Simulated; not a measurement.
# Alloy series in Mg3Sb2

Start from Mg3Sb2 (space group P-3m1, No. 164; a = 4.5669 Å, c = 7.2470 Å).

The other end (x = 1) is Na$_{3}$Sb$_{2}$ (space group P-3m1, No. 164; a hypothetical phase, not in the database extracts checked): 32.48 Å³/atom, gap zero; this end may not be an ambient phase. It changed shape markedly on relaxing, so the linear reference may join two different structure types.

Na replaces a fraction x of Mg; each row is one arrangement (x, atoms in the cell, starting space group or random), fully relaxed.

Level of theory: r2SCAN, spin-orbit coupling left out.

Notes on the quantities. deviation of the volume from the linear: Vegard-type) interpolation.

| variant | deviation of the volume from the linear | density | shortest interatomic distance |
|---|---|---|---|
| base | – | 4.01 g/cm³ | 2.819 Å |
| x(Na) = 0.167, 10 atoms, P-3m1 | +1.4 % | 3.80 g/cm³ | 2.804 Å |
| x(Na) = 0.167, 10 atoms, Pm | -1.8 % | 3.92 g/cm³ | 2.799 Å |
| x(Na) = 0.5, 10 atoms, P3m1 | [?] | 3.71 g/cm³ | 2.880 Å |
| x(Na) = 0.5, 10 atoms, C2/m | [?] | 3.56 g/cm³ | 2.853 Å |

**Question.** Work out the withheld volume deviations from the densities and the volumes of the two ends, to within the rounding of the densities.

**Answer.** 
- x(Na) = 0.5, 10 atoms, P3m1, deviation of the volume from the linear: -4.0 %
- x(Na) = 0.5, 10 atoms, C2/m, deviation of the volume from the linear: +0.2 %

Each cell is one ordered arrangement of few atoms, which overstates ordering effects compared with a random alloy. With Sb present, leaving out spin-orbit coupling can change the band edges. Whether these cells are dynamically stable was not tested. The final runs are not spin-polarised. An odd electron count without spin: NaMg5Sb4, Na3Sb2 and Na3Mg3Sb4. Na3Sb2 changed shape or symmetry markedly on relaxing and may have left the parent's structure type. Both cells at x(Na) = 0.5 changed shape so far that they are other structures; in the C2/m one, Sb atoms have moved together into pairs. Their volume deviations therefore reflect a change of structure as well as of composition.
